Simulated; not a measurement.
## Converging shifted k-point meshes: MoS2 with octahedrally coordinated Mo (R3m, 3 atoms in the cell)

```
MoS2
1.0
    1.60286     0.92541     6.35696
   -1.60286     0.92541     6.35696
    0.00000    -1.85083     6.35696
Mo S
1 2
Direct
  0.00262   0.00262   0.00262
  0.24885   0.24885   0.24885
  0.75115   0.75115   0.75115
```

Method: PBEsol, default PAW files made with PBE (plane waves).

Base settings: basis.ecutwfc = 30.9 Ry; kpoints.mp_grid.grid = 12 12 12; hamiltonian.xc = pbesol; hamiltonian.pseudopotentials = {kind: paw} (the program's default PAW files); scf.occupations.method = fermi_dirac; scf.occupations.width = 0.0073 Ry.

In this ladder: kpoints.mp_grid.shift = 0.5 0.5 0.5.

Only quantities that move along the ladder and can be compared are tabulated.

The count of work is k-points × plane waves × bands × iterations; it is no time. Core times come from one kind of shared machine, to one figure; runs under 30 s give none.

The starting cell comes from a database of computed structures (which also holds hypothetical and non-ambient phases and stackings), without a prior relaxation at this level. Its lattice was rescaled by up to half a per cent. One atom was moved a little off its site on purpose. The layers are octahedral and, undistorted as here, metallic, unlike the trigonal-prismatic layers of the common semiconducting polytypes. Spin polarisation is off. In the base run, with a pressure of about -7 GPa the cell is away from its equilibrium volume at this level. In the base run, forces exceed 1 eV/Å. The program's pressure includes its estimate of the finite-basis (Pulay) stress.

Steps (kpoints.mp_grid.grid): 2 2 2; 3 3 3; 4 4 4; 5 5 5; 6 6 6; 7 7 7; 8 8 8; 9 9 9; 10 10 10; 11 11 11; 13 13 13; 14 14 14; 15 15 15; 19 19 19; 23 23 23; 29 29 29; 32 32 32.

Task: What is the coarsest kpoints.mp_grid.grid that holds the forces within 0.005 eV/Å of the last step, with all finer ones?

Result: 13 13 13, at 0.077 of the last step's count of work; the step before is off by 0.010 eV/Å.

Task: What is the coarsest kpoints.mp_grid.grid that holds the pressure within 0.5 GPa of the last step, with all finer ones?

Result: 5 5 5, at 0.0064 of the last step's count of work; the step before is off by 0.68 GPa.

Task: What is the coarsest kpoints.mp_grid.grid that holds the free energy within 0.5 meV/atom of the last step, with all finer ones?

Result: 11 11 11, at 0.049 of the last step's count of work; the step before is off by 1.4 meV/atom.

```csv
kpoints.mp_grid.grid,free energy less the last step's (meV/atom),pressure (GPa),largest difference of a force vector from the last step's (eV/Å),count of work / last,core time / last (rough)
2 2 2,195.20,-7.01,0.212,0.00089,–
3 3 3,-12.55,-6.73,0.768,0.0020,–
4 4 4,36.92,-6.79,0.149,0.0033,–
5 5 5,5.80,-7.59,0.153,0.0064,–
6 6 6,-6.83,-7.57,0.022,0.0094,–
7 7 7,0.71,-7.28,0.055,0.015,–
8 8 8,3.26,-7.37,0.013,0.020,–
9 9 9,-0.04,-7.50,0.015,0.028,–
10 10 10,-1.35,-7.49,0.014,0.037,–
11 11 11,-0.03,-7.44,0.010,0.049,–
13 13 13,-0.12,-7.48,0.004,0.077,–
14 14 14,-0.23,-7.47,0.002,0.094,–
15 15 15,0.02,-7.46,0.002,0.11,–
19 19 19,0.01,-7.47,0.000,0.22,0.2
23 23 23,0.00,-7.47,0.000,0.39,0.4
29 29 29,0.00,-7.47,0.000,0.75,0.8
32 32 32,0.00,-7.47,0.000,1.0,1
```

Two neighbours can agree and both be off: 3 3 3 and 4 4 4 differ by 0.06 GPa in the pressure, yet both lie at least 0.68 GPa from the last step.

Keys are those of the program.
